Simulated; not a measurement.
RbBr: response to strain

Base system: RbBr in the rock salt structure (space group Fm-3m, No. 225; a = 7.018 Å).

Strains are applied to the cell and any free atomic positions relax.

Calculations: unnamed code, PBE, PAW, cutoff 420 eV, without spin-orbit coupling.

```json
[
 {"case": "base", "width of the top valence band": "0.33 eV", "pressure": "0.00 GPa", "shortest interatomic distance": "3.509 Å", "band gap": "4.19 eV"},
 {"case": "isotropic strain −3.00 %", "width of the top valence band": "0.37 eV", "pressure": "1.36 GPa", "shortest interatomic distance": "3.404 Å", "band gap": "4.42 eV"},
 {"case": "isotropic strain −2.00 %", "width of the top valence band": "0.34 eV", "pressure": "0.84 GPa", "shortest interatomic distance": "3.439 Å", "band gap": "?"},
 {"case": "isotropic strain −1.50 %", "width of the top valence band": "0.34 eV", "pressure": "0.60 GPa", "shortest interatomic distance": "3.456 Å", "band gap": "4.30 eV"},
 {"case": "isotropic strain −0.50 %", "width of the top valence band": "0.33 eV", "pressure": "0.19 GPa", "shortest interatomic distance": "3.491 Å", "band gap": "?"},
 {"case": "isotropic strain +0.50 %", "width of the top valence band": "0.32 eV", "pressure": "-0.17 GPa", "shortest interatomic distance": "3.526 Å", "band gap": "4.16 eV"},
 {"case": "isotropic strain +1.00 %", "width of the top valence band": "0.32 eV", "pressure": "-0.33 GPa", "shortest interatomic distance": "3.544 Å", "band gap": "4.12 eV"},
 {"case": "isotropic strain +2.00 %", "width of the top valence band": "0.31 eV", "pressure": "-0.61 GPa", "shortest interatomic distance": "3.579 Å", "band gap": "4.05 eV"},
 {"case": "isotropic strain +2.50 %", "width of the top valence band": "0.30 eV", "pressure": "-0.73 GPa", "shortest interatomic distance": "3.597 Å", "band gap": "?"},
 {"case": "isotropic strain +3.00 %", "width of the top valence band": "0.30 eV", "pressure": "-0.84 GPa", "shortest interatomic distance": "3.614 Å", "band gap": "3.99 eV"}
]
```

Question: What belongs in the blanks?

Answer: 
- isotropic strain −2.00 %, band gap: 4.34 eV
- isotropic strain −0.50 %, band gap: 4.23 eV
- isotropic strain +2.50 %, band gap: 4.02 eV

No phonon test of stability was made.
